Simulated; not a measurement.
Substrate model: beta-cristobalite SiO2(111) with single silanols, 2x2 cell, lowest Si atoms H-capped and held; cell 10.3 x 10.3 Å at 60°; in-plane lattice constant set by hand; about 7 Å thick over its heavy atoms, 24 atoms held. The numbers are results of PBE-D3(BJ) (plane waves to 420 eV, PAW), not measurements. k mesh 1 x 1 x 1. The slab states were run without spin polarisation. No spin-orbit coupling. Results hold for this slab, coverage and mesh. All energies are electronic energies at 0 K, without vibrations. Relaxed states are local minima reached from one prepared geometry each.

One HBr a cell is brought to H2O placed on the surface. Relaxed result near the molecule:

```
atom    x (Å)  y (Å)   z (Å)
------  -----  -----  ------
Si(0)   5.061  9.034   7.592
Si(5)   4.804  6.041   6.600
Si(12)  7.390  4.537   7.635
O(16)   4.980  7.657   6.730
O(27)   3.313  5.645   7.095
O(29)   5.897  5.258   7.547
O(48)   4.784  8.571   9.160
H(49)   4.887  9.258   9.837
O(50)   7.646  4.051   9.162
H(51)   7.760  4.715   9.878
O(52)   2.533  4.175   9.199
H(53)   3.078  4.812   9.703
O(w0)   4.708  5.952  10.063
H(w1)   5.161  5.543   9.288
H(w2)   4.612  6.902   9.792
Br(b0)  7.332  6.243  11.631
H(b1)   5.963  6.083  10.976
```

Problem. What is the adsorption energy against the free HBr and the slab before, and how much of it is dispersion?

Solution. -0.45 eV (negative: bound); the D3 term gives -0.17 eV of it. The shortest hydrogen bond is H(b1)...O(w0), 1.56 Å; the silanol hydrogen H(51) also points at Br.

The cristobalite slab is an idealised model of a hydroxylated silica surface, not a relaxed bulk phase.
